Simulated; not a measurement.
Consider this model of amorphous In₉Ga₉Zn₉O₃₇.

```
Ga9In9Zn9O37
1.0
    9.31515     0.00000     0.00000
    0.00000     9.31515     0.00000
    0.00000     0.00000     9.31515
In Ga Zn O
9 9 9 37
Cartesian
  5.85322   0.00083   5.92366
  5.80711   6.03820   4.76740
  5.47956   1.20150   0.22870
  8.51769   3.81834   0.28129
  8.60929   0.05331   0.53064
  8.48385   1.71487   7.14614
  1.35300   8.23885   7.50019
  8.74762   7.71900   4.70259
  6.80776   6.51307   1.34990
  0.61226   4.70649   6.33802
  6.38364   3.67071   5.88899
  3.12870   4.23585   4.17773
  4.28006   7.96849   8.74325
  1.86710   1.15758   5.27002
  2.52919   2.54899   8.14330
  8.91446   4.58160   3.48033
  8.59299   1.38198   3.59675
  2.97083   7.67070   4.39900
  0.69196   6.58137   1.49111
  5.71458   9.03722   2.89842
  7.81250   6.82280   7.53298
  2.13829   9.24201   1.74736
  2.04026   3.21745   1.65984
  5.97276   3.25341   2.71800
  3.78414   6.23293   1.93138
  5.22652   4.44853   8.95876
  3.62753   5.49094   6.97625
  0.54463   4.63401   1.72399
  5.56327   4.95256   7.02057
  3.40483   4.37404   2.34912
  7.39527   0.04747   4.22370
  6.54309   1.93810   6.33725
  4.77588   6.34368   0.23406
  5.15818   3.94040   4.41951
  6.89249   7.40367   5.93561
  3.06437   2.25219   4.29284
  8.54069   6.47898   3.01365
  3.56837   5.97413   4.98278
  2.37522   7.38345   2.65574
  7.63170   1.86193   9.18678
  1.20737   2.42408   0.12750
  1.17915   4.51246   4.54597
  8.71007   3.78380   7.41221
  8.03723   2.98816   2.92020
  8.25686   6.08875   9.19941
  2.13814   1.77009   3.15467
  4.35870   8.89022   4.55621
  0.12922   1.79221   5.23438
  6.77928   8.60934   1.15182
  6.52435   4.35073   1.12155
  0.26779   6.56543   6.45837
  3.71089   9.23663   0.63086
  5.45751   6.91435   2.93361
  5.55646   9.06080   7.94611
  2.20873   1.02251   7.09672
  8.69076   9.00372   7.61160
  1.03929   8.08854   0.31364
  1.46931   8.59023   5.11565
  3.19565   7.32331   7.39927
  4.25545   2.79142   8.77233
  5.41004   1.51957   2.26817
  7.66220   4.78954   5.01643
  2.27808   4.11123   7.07817
  0.23853   0.34254   2.39597
```

Methods: PBE, scalar-relativistic without spin-orbit coupling; r2SCAN, scalar-relativistic without spin-orbit coupling; HSE06, scalar-relativistic without spin-orbit coupling. Neutral PBE cell, which sets geometry, pressure and energy: sampling: a 2×2×2 Γ-centred mesh; Fermi-Dirac width 0.02 eV; no spin polarisation. With every O counted as O²⁻, the formal charges leave 2 holes over, but O36 and O46 are bonded to each other as a peroxide pair, which takes these up. The level spacing at the Fermi energy can still part defect states and needn't be the band gap. Exact exchange is cut at the faces of this 9 Å cell, which leaves hybrid gaps a finite-size error.

The cell was made by melting and quenching with the CHGNet potential and then relaxed with DFT. O atoms were pushed apart under 1.9 Å during the dynamics, to hinder bonds among them. The hot cell started wider than the set density and was brought back towards it in steps. It is the lowest in DFT energy of 2 quenches. It is a model cell: composition and starting density were chosen by hand, and all elements were melted together. No dispersion term was used. Its density started from a set value of 5.84 and ended at 5.84 g/cm³. Cooling (nominally 210 K/ps over its main leg) ran many orders faster than in experiment, which tends to leave more defects and strain. A cell of this size samples the disorder only roughly. The volume was held where the preparation left it.

Give the pressure, the energy against reference phases and the spacing of the highest filled and lowest empty levels.


```json
{
  "Pressure on a 2×2×2 Γ-centred mesh": "2.61 GPa",
  "Largest force and stress component on that mesh (the relaxation ran on the zone centre alone)": "0.07 eV/Å and 3.8 GPa",
  "Energy relative to spinel ZnGa2O4 + bixbyite In2O3 + wurtzite ZnO + O2 gas (lowest mix at this level among the phases computed, not always the ambient ones)": "167 meV/atom",
  "Level spacing at the Fermi energy on a 2×2×2 Γ-centred mesh (PBE)": "0.69 eV",
  "Level spacing at the Fermi energy at the zone centre (PBE)": "0.74 eV",
  "Level spacing at the Fermi energy at the zone centre (r2SCAN)": "1.14 eV",
  "Level spacing at the Fermi energy at the zone centre (HSE06)": "2.22 eV",
  "Distance between the nearest levels spread over more than a fifth of the atoms or a third of the atoms of their main element (six at least) (PBE, zone centre)": "0.95 eV"
}
```

At PBE and the zone centre, how localised are the states just below and above the Fermi level (participation number: the atoms over which a state spreads)?

The highest filled state is spread over 2.9 atoms' worth, largest on O61, with weights by element (charge in smoothed Voronoi cells) O 0.87, Zn 0.10, In 0.02. The lowest empty state is spread over 58.2 atoms' worth, largest on In8, with weights by element (charge in smoothed Voronoi cells) O 0.52, In 0.21, Zn 0.14.

At PBE the levels at the filled edge of the gap are localised (band-tail or defect states).

Neighbours within In-In 3.12 Å, In-Ga 2.90 Å, In-Zn 2.90 Å, In-O 2.64 Å, Ga-Ga 2.68 Å, Ga-Zn 2.68 Å, Ga-O 2.36 Å, Zn-Zn 2.68 Å, Zn-O 2.56 Å, O-O 1.58 Å count as bonded. Two cations that share two anions don't count as bonded, nor two that share one unless they lie closer than In-In 3.04 Å, In-Ga 2.82 Å, In-Zn 2.82 Å, Ga-Ga 2.61 Å, Ga-Zn 2.61 Å, Zn-Zn 2.61 Å.

Added carriers, by PBE, scalar-relativistic without spin-orbit coupling run with an electronic-structure code on the zone centre alone. Charged cells keep the cell fixed and stand in a uniform background, with no image correction, at a width of 0.01 eV; where the count is odd the moment is locked at 1 μB, unless the neutral cell bore moments. Each starts from the undistorted neutral geometry alone. PBE's self-interaction favours spread-out carriers, so it can miss traps that a hybrid finds.

What happens at PBE when the cell takes an extra electron and the atoms relax?

Relaxation lowers the charged cell by 0.01 eV. The largest moves are O47 0.03 Å, O55 0.02 Å, O31 0.02 Å, O37 0.02 Å. The level that holds the added charge spreads over 58.0 atoms' worth, most on In8 (weight 0.04): a carrier spread over the cell. No bond crosses its cut-off with a change of over 0.15 Å (metal-metal contacts aside). Made neutral again at that geometry, the cell lies +0.01 eV from the neutral start.

What happens at PBE when the cell takes a hole and the atoms relax?

Relaxation lowers the charged cell by 0.38 eV. The largest moves are O46 0.86 Å, Zn21 0.65 Å, O36 0.35 Å, Zn23 0.26 Å. The level that was emptied spreads over 5.4 atoms' worth, most on O46 (weight 0.36): a localised (trapped) carrier, which neighbours of that atom can share. Bonds broken: In2-O29, Ga14-O46, Zn19-O45, Zn21-O56. Bonds formed: Zn21-O29. Made neutral again at that geometry, the cell lies +0.67 eV from the neutral start (a closed shell was imposed there, with levels 0.07 eV apart, so this is an upper bound).

A PBE run started with 1 μB on atoms that lack a bond or may hold spare charge lost its moments; other starts weren't tried.
